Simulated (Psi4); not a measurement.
Psi4 1.11, B3LYP/def2-svp: Ca(OMe)(amdMe)(dme) (C[O][Ca]12([N](C)C(C)=[N]->1C)<-[O](C)CC[O]->2C), 37 atoms. The geometry is a generated start, not checked to be a minimum at this level.

| Item | Result |
|---|---|
| task | energy |
| method | b3lyp |
| basis | def2-svp |
| scf_type | df (default) |
| guess | auto, which took SAD (default) |
| diis_max_vecs | 10 (default) |
| scf_initial_accelerator | adiis (default) |
| e_convergence | 1e-06 (default) |
| d_convergence | 1e-06 (default) |
| dft_radial_points | 75 (default) |
| dft_spherical_points | 302 (default) |
| basis functions | 330 |
| grid points | 764716 |

On 4 threads. Build: conda-forge: OpenMP (LLVM), MKL, Libint2. Each setting ran once; only counts and results are compared.

Values of memory tried: 8 GB, 4 GB, 2 GB, 1 GB, 0.5 GB, 0.3 GB.

Q: Which of these memory settings still run, and by which path?

A: It runs down to 0.3 GB, the lowest tried, with the same result. At 8 GB: SCF: fitted integrals in core. From 1 GB down: SCF: fitted integrals on disk.

| memory | path | peak memory |
|---|---|---|
| 8 GB | SCF: fitted integrals in core | 5.4 GiB |
| 4 GB | SCF: fitted integrals in core | 3.0 GiB |
| 2 GB | SCF: fitted integrals in core | 2.1 GiB |
| 1 GB | SCF: fitted integrals on disk | 1.1 GiB |
| 0.5 GB | SCF: fitted integrals on disk | 0.70 GiB |
| 0.3 GB | SCF: fitted integrals on disk | 0.57 GiB |

Peak memory is the kernel's count for the largest process, libraries included and scratch files not. The peak passes the setting at 2 GB, 1 GB, 0.5 GB, 0.3 GB: it is no hard cap.
